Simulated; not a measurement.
A periodic model of amorphous silicon (Si$_{64}$):

```xyz
64
Lattice="11.0487 0.0000 0.0000 0.0000 11.0487 0.0000 0.0000 0.0000 11.0487" Properties=species:S:1:pos:R:3 pbc="T T T"
Si     2.4516     3.9936     8.1386
Si     5.9439    10.0683     3.9621
Si     1.0726     5.4920     0.5351
Si     2.1527     1.0748     8.0956
Si     7.8295    10.7526     2.3182
Si     2.5125     6.3528     8.0772
Si     5.3893     8.7475     8.8474
Si     6.3577     4.4211     8.1786
Si     2.4958     4.9919     2.4579
Si    10.1802     9.9466     1.7357
Si     3.7061     4.0715     5.5104
Si     7.3469     9.1174     5.7814
Si     0.2865     8.9062     9.1122
Si     1.7970     1.1837     4.7664
Si     8.4474     6.0954     9.0742
Si     8.9297     1.2200     3.9858
Si     3.4674     8.0450     0.6013
Si     5.1561     2.2437     5.5723
Si     7.0526     0.7542     9.0678
Si     1.0959    11.0215     1.0127
Si     9.2702     8.1095     0.7029
Si     3.4184     9.1520     5.9436
Si     1.7228     7.2972    10.1583
Si     7.4107     9.6468     8.1602
Si     4.5600     2.9715     7.8388
Si    10.5933     7.4708     7.0034
Si     2.9750     2.9642     1.2625
Si    10.2369     3.1715     7.6731
Si     5.6277     7.6812    10.8581
Si     4.7112     1.3776     0.6040
Si    10.1227     2.6994     2.5303
Si     1.4262     6.6707     5.9419
Si     1.8381     9.8656     7.5105
Si     8.5176     4.8205    11.0447
Si     1.5926     3.4977    10.4001
Si     7.5072     2.6250     5.4073
Si     4.3937     7.4066     7.2636
Si     7.0938     8.4789     1.5084
Si    10.6233     2.3733     9.8477
Si     6.4210     5.5157    10.2986
Si     4.6876     1.1812     9.2834
Si     4.0723     0.1965     5.0597
Si     5.7279     7.7682     3.2910
Si     3.5065    10.1591     9.2228
Si     3.5129     7.1060     2.7216
Si     7.1628     1.0728     0.4614
Si     5.4460     5.6011     6.3071
Si     6.9548     6.8175     5.0432
Si     2.1043     8.2018     4.2642
Si     3.3314    10.3752     0.5298
Si     1.2181     3.0277     6.2782
Si     9.6737     9.0878     5.5932
Si     1.2964     1.8203     2.4680
Si     8.9695     2.6015     0.4582
Si     8.3672     4.9348     5.0418
Si     1.1545     4.7449     4.5526
Si    10.7246     0.1182     5.1759
Si    10.0884     4.8836     3.4450
Si     9.9736     5.9924     1.3568
Si     0.0102     9.1903     3.7370
Si     7.9190     2.5945     7.7494
Si     0.6383     0.3016     9.7805
Si     9.4741     5.3701     7.1208
Si     9.0192     8.3511     9.4041
```

These are PBE, scalar-relativistic without spin-orbit coupling (plane waves to 420 eV, PAW) values and carry that method's errors.

Preparation: random packing, a CHGNet melt and quench, and a DFT relaxation. The hot cell started wider than the set density and was brought back towards it in steps. It is the lowest in DFT energy of 2 quenches. It is a model cell: composition and starting density were chosen by hand, and all elements were melted together. No dispersion term was used. A short ab initio anneal came between quench and relaxation. Its density started from a set value of 2.17 and ended at 2.21 g/cm³. The quench (nominally 120 K/ps over its main leg) was far faster than any real one, so the model tends to hold more defects than a real film. Values belong to this one cell and scatter from quench to quench. The volume was free in the relaxation, at fixed shape. Stress components on the final sampling reach 0.9 GPa. On a 2×2×2 Γ-centred mesh force components of up to 0.22 eV/Å stay, since the relaxation ran on one k-point at (1/4, 1/4, 1/4).

Cut-offs for bonds: Si-Si 2.68 Å.

Problem. Give the coordination numbers, mean bond lengths and angles.

Solution. 
| Property | Value |
|---|---|
| Mean coordination of Si | 4.00 (1 with 2, 1 with 3, 59 with 4, 3 with 5) |
| Mean Si-Si bond | 2.393 Å (spread 0.066 Å, 128 counted) |
| Bond angle at Si | mean 107.8°, spread 16.3° |

Problem. Which atoms depart from the most common coordination of their element?

Solution. Si4 has 3 (Si33 2.35 Å, Si62 2.39 Å, Si44 2.64 Å); Si5 has 5 (Si46 2.40 Å, Si16 2.51 Å, Si38 2.52 Å, Si10 2.55 Å, Si2 2.59 Å); Si11 has 2 (Si18 2.33 Å, Si47 2.45 Å; Si25 at 2.71 Å just beyond); Si13 has 5 (Si23 2.40 Å, Si64 2.40 Å, Si33 2.43 Å, Si62 2.56 Å, Si26 2.66 Å); Si44 has 5 (Si50 2.37 Å, Si7 2.38 Å, Si41 2.38 Å, Si33 2.41 Å, Si4 2.64 Å).

Problem. What Bader charges do the atoms carry, from a run on one k-point at (1/4, 1/4, 1/4)?

Solution. Means (range): Si +0.00 e (-0.16 to +0.10).
| atom | charge (e) |
|---|---|
| Si1 | +0.07 |
| Si2 | +0.00 |
| Si3 | -0.03 |
| Si4 | +0.04 |
| Si5 | +0.09 |
| Si6 | -0.06 |
| Si7 | +0.01 |
| Si8 | +0.08 |
| Si9 | -0.02 |
| Si10 | +0.10 |
| Si11 | +0.06 |
| Si12 | +0.06 |
| Si13 | -0.04 |
| Si14 | +0.10 |
| Si15 | -0.12 |
| Si16 | +0.02 |
| Si17 | +0.04 |
| Si18 | -0.08 |
| Si19 | +0.01 |
| Si20 | +0.00 |
| Si21 | +0.04 |
| Si22 | +0.01 |
| Si23 | +0.01 |
| Si24 | +0.04 |
| Si25 | -0.10 |
| Si26 | -0.01 |
| Si27 | +0.04 |
| Si28 | -0.00 |
| Si29 | +0.03 |
| Si30 | +0.01 |
| Si31 | -0.02 |
| Si32 | -0.04 |
| Si33 | -0.04 |
| Si34 | -0.11 |
| Si35 | -0.02 |
| Si36 | +0.01 |
| Si37 | +0.02 |
| Si38 | -0.02 |
| Si39 | +0.04 |
| Si40 | -0.12 |
| Si41 | -0.05 |
| Si42 | +0.01 |
| Si43 | -0.01 |
| Si44 | -0.14 |
| Si45 | +0.05 |
| Si46 | +0.04 |
| Si47 | +0.01 |
| Si48 | +0.03 |
| Si49 | -0.03 |
| Si50 | -0.00 |
| Si51 | +0.09 |
| Si52 | -0.03 |
| Si53 | -0.01 |
| Si54 | +0.06 |
| Si55 | +0.04 |
| Si56 | +0.07 |
| Si57 | -0.11 |
| Si58 | +0.01 |
| Si59 | +0.08 |
| Si60 | -0.16 |
| Si61 | -0.02 |
| Si62 | -0.03 |
| Si63 | +0.04 |
| Si64 | -0.02 |
